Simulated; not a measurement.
## C, response to strain

Start from C in the diamond structure (space group Fd-3m, No. 227; a = 3.5317 Å). Axes: x, y, z lie along the cube axes.

Strains are applied to the cell and any free atomic positions relax; under biaxial strain the out-of-plane vector relaxes too.

Computed with Kohn–Sham DFT with the LDA functional, run with PAW and 420 eV plane waves, no SOC.

Candidates:
(a) biaxial strain −0.42 %, plane normal [111], relaxed out of plane
(b) biaxial strain −1.67 %, plane normal [111], relaxed out of plane
(c) biaxial strain +0.83 %, plane normal [111], relaxed out of plane
(d) biaxial strain +0.42 %, plane normal [111], relaxed out of plane
(e) biaxial strain −1.25 %, plane normal [111], relaxed out of plane

Notes on the quantities. in-plane stress: mean in-plane stress (compression positive).

**Question.** Order them by in-plane stress, lowest first.

**Answer.** (c) biaxial strain +0.83 %, plane normal [111], relaxed out of plane (-10.6 GPa), (d) biaxial strain +0.42 %, plane normal [111], relaxed out of plane (-5.5 GPa), (a) biaxial strain −0.42 %, plane normal [111], relaxed out of plane (+5.6 GPa), (e) biaxial strain −1.25 %, plane normal [111], relaxed out of plane (+17.5 GPa), (b) biaxial strain −1.67 %, plane normal [111], relaxed out of plane (+23.8 GPa)

Whether these cells are dynamically stable was not tested.
